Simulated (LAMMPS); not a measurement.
MD from the crystal across the composition of CeO2 (fluorite) with a share x of Ce sites Gd and one O vacancy for every two Gd; each row has its own temperature. The vacancies leave fewer atoms in the cell, so volume per atom can rise with x while the lattice itself shrinks, as it does between the two rows at 2000 K. The lattice of ceria measured at room temperature instead grows slightly as Gd is first added.

Computed with classical MD, Buckingham potential of Lewis and Catlow, J. Phys. C 18, 1149 (1985), first set, used with rigid ions (no shells), PPPM sums, short-range terms cut at 10 Å, modified for these runs by an r^-4 repulsive force inside the short-range force's maximum, run in LAMMPS.

| x | volume | state | enthalpy (against separated ions) | self-diffusion coefficient of O (not corrected for cell size) | T (K) |
|---|---|---|---|---|---|
| 0.08 | 14.491 ± 0.003 Å³/atom | superionic: O diffuses in a host lattice that stays in place | -33.158 ± 0.001 eV/atom | (2.8 ± 0.2) × 10^-6 cm²/s | 2000 |
| 0.16 | 14.454 ± 0.002 Å³/atom | superionic: O diffuses in a host lattice that stays in place | -32.7825 ± 0.0005 eV/atom | (1.5 ± 0.1) × 10^-6 cm²/s | 1500 |
| 0.3 | 14.956 ± 0.003 Å³/atom | superionic: O diffuses in a host lattice that stays in place | -31.673 ± 0.001 eV/atom | (2.7 ± 0.2) × 10^-6 cm²/s | 2000 |

Caution: the potential ionic pair potential lewis1985a is fitted to static crystal properties with a polarisable anion, which is rigid here.

Caution: the random arrangement on this lattice is imposed, and need not be a phase that exists in equilibrium.

Caution: a run this short can hold a crystal over, or a liquid under, the potential's own melting point, which these runs don't give.

States go by the mean squared displacement: a species diffuses where it passes 1.5 Å², still rises and gives D over 1e-6 cm²/s; a crystal has left its structure where atoms lie 0.35 Å off their sites on average or a cubic box changes its shape by 3 %, or the axial ratios of another lie 8 % off the starting cell's, which the potential's own relaxation can also do.

Errors of D are the spread over four groups of atoms in one short run; a floor of about 5 %, a picked value, is safer.

Errors shown are sampling errors alone.
